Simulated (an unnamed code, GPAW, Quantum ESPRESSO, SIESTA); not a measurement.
# One structure in several programs: Lu (P1, 4 atoms in the cell)

Self-consistent single point, at a second geometry (lattice scaled by 0.98). First geometry:

```xyz
4
Lattice="3.4926 0.0000 0.0000 -1.7463 3.0247 0.0000 0.0000 0.0000 11.2376" Properties=species:S:1:pos:R:3 pbc="T T T"
Lu    -0.0577    -0.0478    -0.0047
Lu    -0.0254    -0.0077     5.6912
Lu     0.0701     2.0330     2.7763
Lu     1.7594     1.0472     8.3936
```

Shared settings, as the unnamed code writes them: kpoints.mp_grid.grid = 5 5 2; scf.occupations.method = gaussian; scf.occupations.width = 0.1 eV. Potentials and cutoffs stand in the table.

```
code                                                                                                                                model  ΔF from the first geometry (meV/atom)  pressure (GPa)  largest force (eV/Å)       cutoff
----------------  -----------------------------------------------------------------------------------------------------------------------  -------------------------------------  --------------  --------------------  -----------
unnamed                                                                                                            PBE, default PAW files                                    5.7            1.98                 0.435       420 eV
Quantum ESPRESSO                                                                                PBE, PSlibrary PAW (PBE) pseudopotentials                                    9.6            2.32                 0.431        50 Ry
SIESTA            GGA PBE, numerical atomic orbitals TZP, PseudoDojo PBE standard norm-conserving potentials (rewritten from UPF to PSML)                                  -24.6           -1.38                 0.369  grid 350 Ry
GPAW                                                                                         PBE, GPAW PAW datasets PBE (gpaw-data 1.0.1)                                    7.3            2.08                 0.453       800 eV
```

Size of the force on each atom (eV/Å): Sizes of forces hide their directions.

```
code                Lu1    Lu2    Lu3    Lu4
----------------  -----  -----  -----  -----
unnamed           0.274  0.435  0.330  0.367
Quantum ESPRESSO  0.270  0.431  0.327  0.362
SIESTA            0.279  0.369  0.292  0.351
GPAW              0.280  0.453  0.342  0.379
```

On the unnamed code's run: spin-orbit coupling is off.

The spread over the programs that give each value: ΔF from the first geometry within 34.2 meV/atom; pressure within 3.70 GPa; largest force within 0.084 eV/Å.

SIESTA uses small atom-centred bases, whose incompleteness enters pressures, forces and empty levels differently from a plane-wave cutoff. The unnamed code's pressure is given at a fixed set of plane waves, as the other plane-wave codes print theirs; with its correction for the finite basis it is 2.02 GPa. In the pressure, SIESTA (by 3.45) lies more than 1 GPa from the median of the plane-wave programs.

The shared mesh is coarse (it stands for a supercell whose shortest vector is 17 Å), so the values are not converged in it.

The starting cell was generated: these elements placed on a structure prototype, without a prior relaxation; it need not be a known phase or ordering of this composition. Its atoms were displaced at random from the sites of space group no. 194. For this run, on top of that: lattice scaled by 0.98.

Left out of this page: CP2K (unsound by tests on forces, stress, charge or solver warnings); Elk (not drawn, or without a comparable value).

Keys are those of the unnamed code.
